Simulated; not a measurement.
Structures of equal composition on the (111) surface of fcc Al: a layer of Ag in place of the second plane; a layer of Ag in place of the third plane. The slabs share one bottom face, and each structure is named by its start. These are constructed structures in small cells; real faces may alloy, dewet or reconstruct in larger ones, and not all known structures of the face are among them. Slabs of about 12 Å, Fermi-Dirac smearing of 0.1 eV. Bottom of the slabs: a bare face, its two planes held. Relaxed from the named starts with such symmetry as they have, on meshes of like density; energies extrapolated to zero smearing; spin only where a row says so; no spin-orbit coupling, no U. Brackets mark spin-polarised runs, whose order is one that fits the cell.

Computed with PBE (plane waves to 420 eV, PAW).

Put the candidates in order of energy per 1x1 cell, lowest first, for PBE.

a layer of Ag in place of the third plane (0.000 eV), a layer of Ag in place of the second plane (0.021 eV)
